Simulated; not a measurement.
Consider this model of molten Ta24B8O16. The frame is taken from the liquid, at a set temperature of 3300 K (mean kinetic temperature of the stretch 2962 K), run with the CHGNet potential and a short-range wall. O atoms were pushed apart under 1.9 Å during the dynamics, to hinder bonds among them. The volume is set by the preparation, not predicted. It is a model cell: composition and starting density were chosen by hand, and all elements were melted together. Formal charges leave 112 electrons over. Levels lie close to the Fermi energy in this frame, and no moments were tried. The stretch lasted under a few ps.

```yaml
crystal:
  lattice:
    - [8.59542, 0.00000, 0.00000]
    - [0.00000, 8.59542, 0.00000]
    - [0.00000, 0.00000, 8.59542]
  atoms:
    - { symbol: Ta, position: [0.19876, 0.75587, 0.05897] }
    - { symbol: Ta, position: [0.02047, 0.27859, 0.57302] }
    - { symbol: Ta, position: [0.41901, 0.19912, 0.47529] }
    - { symbol: Ta, position: [0.12236, 0.46793, 0.12755] }
    - { symbol: Ta, position: [0.66811, 0.41527, 0.60612] }
    - { symbol: Ta, position: [0.07231, 0.96099, 0.72808] }
    - { symbol: Ta, position: [0.45036, 0.25637, 0.06006] }
    - { symbol: Ta, position: [0.01140, 0.27193, 0.91707] }
    - { symbol: Ta, position: [0.35483, 0.89504, 0.59423] }
    - { symbol: Ta, position: [0.93001, 0.61260, 0.49597] }
    - { symbol: Ta, position: [0.59823, 0.87287, 0.19484] }
    - { symbol: Ta, position: [0.51536, 0.59164, 0.33896] }
    - { symbol: Ta, position: [0.35851, 0.32875, 0.78727] }
    - { symbol: Ta, position: [0.22442, 0.03691, 0.22316] }
    - { symbol: Ta, position: [0.36764, 0.97686, 0.93520] }
    - { symbol: Ta, position: [0.82670, 0.02064, 0.38408] }
    - { symbol: Ta, position: [0.79909, 0.54228, 0.06170] }
    - { symbol: Ta, position: [0.74054, 0.11725, 0.84499] }
    - { symbol: Ta, position: [0.07185, 0.84307, 0.41881] }
    - { symbol: Ta, position: [0.04655, 0.59914, 0.84132] }
    - { symbol: Ta, position: [0.24537, 0.58715, 0.54463] }
    - { symbol: Ta, position: [0.67123, 0.76671, 0.50445] }
    - { symbol: Ta, position: [0.92277, 0.89383, 0.01340] }
    - { symbol: Ta, position: [0.58690, 0.69325, 0.84558] }
    - { symbol: B, position: [0.81935, 0.78787, 0.23911] }
    - { symbol: B, position: [0.48689, 0.63220, 0.60033] }
    - { symbol: B, position: [0.82373, 0.89977, 0.71216] }
    - { symbol: B, position: [0.13465, 0.07526, 0.47354] }
    - { symbol: B, position: [0.29045, 0.75237, 0.80521] }
    - { symbol: B, position: [0.83541, 0.49190, 0.74968] }
    - { symbol: B, position: [0.20490, 0.17347, 0.63753] }
    - { symbol: B, position: [0.98103, 0.67750, 0.18303] }
    - { symbol: O, position: [0.56935, 0.96858, 0.43171] }
    - { symbol: O, position: [0.65644, 0.07778, 0.06024] }
    - { symbol: O, position: [0.39430, 0.81678, 0.20949] }
    - { symbol: O, position: [0.24069, 0.29014, 0.19620] }
    - { symbol: O, position: [0.44455, 0.10775, 0.24327] }
    - { symbol: O, position: [0.74600, 0.50017, 0.35447] }
    - { symbol: O, position: [0.77563, 0.17379, 0.53204] }
    - { symbol: O, position: [0.62941, 0.38647, 0.06997] }
    - { symbol: O, position: [0.56085, 0.23224, 0.70645] }
    - { symbol: O, position: [0.57660, 0.67715, 0.08532] }
    - { symbol: O, position: [0.56621, 0.93711, 0.82995] }
    - { symbol: O, position: [0.57151, 0.29850, 0.37131] }
    - { symbol: O, position: [0.00562, 0.98949, 0.20678] }
    - { symbol: O, position: [0.01333, 0.39428, 0.37520] }
    - { symbol: O, position: [0.27996, 0.46174, 0.97529] }
    - { symbol: O, position: [0.26037, 0.56337, 0.30071] }
```

These are PBE, scalar-relativistic without spin-orbit coupling (plane waves to 420 eV, PAW) values and carry that method's errors. Sampling: one k-point at (1/4, 1/4, 1/4); Fermi-Dirac width 0.1 eV; no spin polarisation. One k-point is coarse where levels lie close to the Fermi energy, as here: forces can move by some tenths of an eV/Å on a denser mesh.

### Question
What static pressure (without the ions' kinetic part) does the frame have on this sampling and cutoff?

### Answer
10.89 GPa

### Question
Which atoms bear the largest forces, and how large is the r.m.s. force component?

### Answer
Ta2 (8.05 eV/Å along [-0.79, 0.61, -0.07]), B31 (6.28 eV/Å along [0.82, -0.47, 0.32]), Ta4 (6.21 eV/Å along [-0.43, -0.11, 0.90]), Ta11 (5.53 eV/Å along [0.27, 0.94, -0.19]), Ta7 (5.17 eV/Å along [-0.02, 0.23, 0.97]), O35 (5.14 eV/Å along [-0.98, -0.10, 0.15]), Ta10 (5.14 eV/Å along [-0.05, -0.99, 0.10]), Ta5 (5.02 eV/Å along [-0.54, -0.16, -0.83]). The r.m.s. component is 1.92 eV/Å.
